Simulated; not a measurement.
**Ru interstitial in alpha quartz**

All values below come from PBE, PAW (plane waves to 420 eV). A supercell of 72 sites (2×2×2 repeats of a cell of 9 atoms) was used; the energies come from a 2×2×2 Γ-centred sampling of its zone. Site at the start: void with 6O2Si nearest. Charged cells carry a point-charge image correction with potential alignment at far atoms. Dielectric constants: PBE linear response of the host. Host gap at this level: 5.68 eV. A cell of this size leaves errors of a few tenths of an eV. PBE underestimates the host's gap, which shifts levels and can delocalise carriers. Spin–orbit coupling is left out. Each state is the lowest found from its start.

Formation energies E_f are given with the Fermi level at the valence-band maximum. Chemical conditions: Si-rich (Δμ(Ru) = -1.27 eV, bounded by RuSi (P2_13); only phases computed here count, gases as isolated molecules at 0 K). Reference phases: Ru: hcp Ru.

The name describes the start; the neighbours show where the atoms ended.

Charges with a result: +2, +1, 0, −1. Others weren't obtained, and one of them could lie lower, also by skipping a charge.

```
charge         moment (μB)  point group  largest move off a lattice site (Å)                             neighbours of the last Ru atom of the defect at the end (Å)  image correction with alignment (eV)  E_f, Si-rich (eV)  above the lowest spin state (eV)
------  ------------------  -----------  -----------------------------------  --------------------------------------------------------------------------------------  ------------------------------------  -----------------  --------------------------------
+2      not spin-polarised           C1                                 0.54                                 O 2.12, O 2.16, O 2.17, O 2.17, O 2.21, O 2.23, Si 2.40                                  2.38               3.29                              0.00
+2                     2.0           C1                                 0.38                                 O 2.04, O 2.15, O 2.20, O 2.22, O 2.45, Si 2.56, O 2.58                                  2.39               3.49                              0.19
+1                     3.0           C2                                 0.25                                          O 2.35, O 2.35, O 2.42, O 2.42, O 2.52, O 2.52                                  0.80               4.89                              0.00
+1                     3.0           C2                                 0.25                                          O 2.35, O 2.35, O 2.42, O 2.42, O 2.52, O 2.52                                  0.80               4.89                              0.00
0       not spin-polarised           C1                                 0.90                                        O 2.15, O 2.18, O 2.20, O 2.21, Si 2.24, Si 2.39                                  0.00               8.41                              0.00
0                      2.0           C1                                 0.53  O 2.29, Si 2.31, O 2.39, O 2.48, O 2.55, O 2.64, Si 2.69, O 2.70 (the shell may go on)                                  0.00               8.44                              0.03
−1                     1.0           C1                                 1.29                                                O 2.12, O 2.14, Si 2.25, Si 2.27, O 2.55                                 -0.04              12.30                              0.00
```

Point groups are those of the whole cell at tolerances of 0.03 and 0.1 Å ("near" where only the looser one holds); none is given for unsettled states.

Starting moments that weren't kept: charge +2 began with 4 μB and ended with 2.0; charge +1 began with 1 μB and ended with 3.0.

Transition levels above the valence-band maximum: ε(+2/+1) = 1.60 eV; ε(+1/0) = 3.52 eV; ε(0/−1) = 3.89 eV. On the lower envelope of the bound states, inside the gap: (+2/+1) at 1.60 eV; (+1/0) at 3.52 eV; (0/−1) at 3.89 eV.

Flagged in the runs: a doubtful potential alignment, a host whose relaxation on this sampling wasn't shown to rest, a strain field that reaches the edge of the cell.
